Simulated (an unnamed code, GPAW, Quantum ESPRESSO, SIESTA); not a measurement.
**Code comparison for KCdF3 (Pm-3m, 5 atoms in the cell)**

Self-consistent single point.

```
CELL_PARAMETERS angstrom
      4.38209     0.00000     0.00000
      0.00000     4.38209     0.00000
      0.00000     0.00000     4.38209
ATOMIC_POSITIONS crystal
  K  0.00000 0.00000 0.00000
  Cd 0.50000 0.50000 0.50000
  F  0.00000 0.50000 0.50000
  F  0.50000 0.00000 0.50000
  F  0.50000 0.50000 0.00000
```

Shared settings, as the unnamed code writes them: kpoints.mp_grid.grid = 2 2 2; scf.occupations.method = fermi_dirac; scf.occupations.width = 0.0037 Ry. Potentials and cutoffs stand in the table.

```tsv
code	model	pressure (GPa)	gap on the mesh (eV)	cutoff
Quantum ESPRESSO	PBEsol, GBRV 1.5 ultrasoft (PBESOL) pseudopotentials	-0.32	2.891	40 Ry
GPAW	PBEsol, GPAW PAW datasets PBEsol (made by gpaw-setup)	–	2.900	900 eV
unnamed code	PBEsol, PAW files made with PBE	-0.10	2.961	30.9 Ry
SIESTA	GGA PBEsol, numerical atomic orbitals DZP, PseudoDojo PBEsol standard norm-conserving potentials (rewritten from UPF to PSML)	-0.34	2.875	grid 300 Ry
```

A dash marks a value that a program does not give, or that is left out as unsure.

Gaps are read on the mesh.

The spread over the programs that give each value: pressure within 0.24 GPa; gap on the mesh within 0.086 eV.

SIESTA uses small atom-centred bases, whose incompleteness enters pressures, forces and empty levels differently from a plane-wave cutoff. The unnamed code's pressure is given at a fixed set of plane waves, as the other plane-wave codes print theirs; with its correction for the finite basis it is 0.16 GPa (the shift of 0.26 GPa shows how far the cutoff is from converged). The pressure of GPAW is left out: its cutoff lies under the one at which its stress was checked.

On the base mesh (6 6 6) the same programs gave: the unnamed code pressure -0.13 GPa, gap on the mesh 2.961 eV; Quantum ESPRESSO pressure -0.33 GPa, gap on the mesh 2.890 eV; GPAW gap on the mesh 2.899 eV; SIESTA pressure -1.15 GPa, gap on the mesh 2.894 eV. SIESTA's pressure thus moves far more between the two meshes than those of the unnamed code and Quantum ESPRESSO, which hardly change. Its closeness to them on the 2 2 2 mesh is therefore no sign of real agreement, and the narrow spread in pressure given above doesn't hold on the denser mesh.

The starting cell comes from a database of computed structures (which also holds hypothetical and non-ambient phases and stackings), without a prior relaxation at this level.

Left out of this page: ABINIT (with a known weakness of the program); CP2K (on another mesh); Elk (unsound by tests on forces, stress, charge or solver warnings).

Keys are those of the unnamed code.
